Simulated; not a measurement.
## Effect of holes 5.0×10^21 cm⁻³ on CdSe

The parent structure is CdSe in the wurtzite structure (space group P6_3mc, No. 186; a = 4.383 Å, c = 7.154 Å).

One thing is altered: hole doping at 5.0×10^21 cm⁻³ (0.595 per cell), with a uniform compensating background at fixed cell and a 300 K Fermi–Dirac width.

All numbers come from DFT with PBE, PAW potentials and a 420 eV plane-wave cutoff, spin-orbit coupling left out. k-mesh 16×16×8 (Γ-centred); smearing 0.0259 eV (Fermi–Dirac).

```json
[
 {"quantity": "gap between the host's bands", "base": "0.54 eV", "changed": "0.75 eV", "shift": "+0.21 eV"},
 {"quantity": "gap character", "base": "direct at Γ", "changed": "direct at Γ", "shift": "–"},
 {"quantity": "largest internal atomic displacement", "base": "–", "changed": "0.003 Å", "shift": "–"},
 {"quantity": "Fermi level relative to the doped band's edge (positive inside the band; to 0.05 eV)", "base": "–", "changed": "+0.45 eV", "shift": "–"}
]
```

Final structure:

```yaml
crystal:
  lattice:
    - [4.38272, 0.00000, 0.00000]
    - [-2.19136, 3.79554, 0.00000]
    - [0.00000, 0.00000, 7.15447]
  atoms:
    - { symbol: Cd, position: [0.66667, 0.33333, 0.99999] }
    - { symbol: Cd, position: [0.33333, 0.66667, 0.49999] }
    - { symbol: Se, position: [0.66667, 0.33333, 0.62521] }
    - { symbol: Se, position: [0.33333, 0.66667, 0.12521] }
```
Cell charge +0.595066.

Carriers are added with a uniform compensating background; total energy and stress of such cells depend on the potential's zero and are not compared; many-body gap narrowing is missing at this level. Stability against distortions to lower symmetry was not tested.
